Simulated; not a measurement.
fcc Pt (1 1 0) on silicon (1 1 0) (film strained to the substrate, faces as cut)

A periodic stack without vacuum, fcc Pt (1 1 0) on silicon (1 1 0) (film strained to the substrate, faces as cut): substrate slab Si16, film Pt16, surface cells [[0, -1], [1, -1]] and [[1, 0], [1, 2]], film strained by -2.6 and -2.6 %, faces Si/Si and Pt/Pt as cut (like faces can put a slab off its formula).

The start was prepared with a machine-learned potential, and the result is one local minimum, with the in-plane cell held and forces under 0.04 eV/Å; the film can end far from its bulk form.

Method: PBE (plane waves to 420 eV, PAW). Scalar-relativistic, without spin–orbit coupling; the runs are not spin-polarised; PBE gaps are too small against experiment. Its k-point mesh 10×6×1, Fermi–Dirac width 0.05 eV.

- interface area: 21.2 Å²
- period: 27.42 Å
- gaps between the outermost planes at the two interfaces: 1.37 and 1.37 Å
- Pt–Si contacts across the interfaces within 1.22 times the sum of covalent radii: 8, mean 2.36 Å
- hole barrier (PBE): 0.30 eV
- electron barrier (PBE): 0.31 eV

```
PtSi
1.0
    3.86784     0.00003    -0.02128
    3.86823     5.46974     0.04167
   -1.76594    -0.14773    27.43048
Si Pt
16 16
Direct
  0.22454   0.52758   0.10446
  0.47543   0.77628   0.10790
  0.40908   0.96356   0.03463
  0.39866   0.31564   0.02875
  0.30459   0.52513   0.24620
  0.55520   0.77468   0.24664
  0.26853   0.02944   0.17686
  0.52052   0.27682   0.17534
  0.38282   0.52068   0.38800
  0.63471   0.76804   0.38647
  0.34180   0.02343   0.31674
  0.59240   0.27303   0.31706
  0.48308   0.48319   0.53463
  0.78276   0.83377   0.52876
  0.40386   0.02156   0.45542
  0.65865   0.27062   0.45895
  0.73016   0.28070   0.64568
  0.24182   0.77269   0.64717
  0.96712   0.50742   0.58467
  0.47277   0.02178   0.59841
  0.29236   0.77210   0.75480
  0.79010   0.27455   0.75431
  0.51487   0.02590   0.70187
  0.00950   0.52612   0.69979
  0.84876   0.26931   0.86373
  0.35117   0.76958   0.86156
  0.07233   0.51991   0.80913
  0.56855   0.02245   0.80870
  0.40196   0.77533   0.96517
  0.88309   0.28986   0.97880
  0.62533   0.02385   0.91637
  0.13168   0.51619   0.91771
```
